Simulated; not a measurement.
Band offsets of ZnS less BeTe at a (001) junction, both in the zinc blende type on the lattice of Si, plain interfaces, from a 6/6 superlattice relaxed at PBE. Every level ran on that geometry; hybrids on coarser meshes.

Levels used, each named beside its values: PBE (plane waves to 420 eV, PAW); r2SCAN (plane waves to 500 eV, PAW); HSE06 (plane waves to 420 eV, PAW). Geometries and values that name no level are of the first. Scalar-relativistic, without spin–orbit coupling; with elements this heavy it can move edges by tenths of an eV. Its k-point mesh 6×6×1, Fermi–Dirac width 0.01 eV. HSE06 ran on meshes of its own (5×5×4, 4×4×1); its edges and gaps are taken over the mesh and over extra points off it, mostly where PBE has its edges.

```
level                     valence offset (eV)  conduction offset (eV)   alignment
------------------------  -------------------  ----------------------  ----------
PBE                                     -1.23                   -0.92     type II
r2SCAN                                  -1.33                   -0.82     type II
HSE06 edges, PBE line-up           (withheld)              (withheld)  (withheld)
HSE06                              (withheld)              (withheld)           –
```

Complete the blanks.


- HSE06 edges, PBE line-up, valence offset (eV): -1.51
- HSE06 edges, PBE line-up, conduction offset (eV): -0.66
- HSE06 edges, PBE line-up, alignment: type II
- HSE06, valence offset (eV): -1.57
- HSE06, conduction offset (eV): -0.72

Against the last row, PBE's valence offset differs by +0.34 eV and its conduction offset by -0.20 eV (PBE less that row).
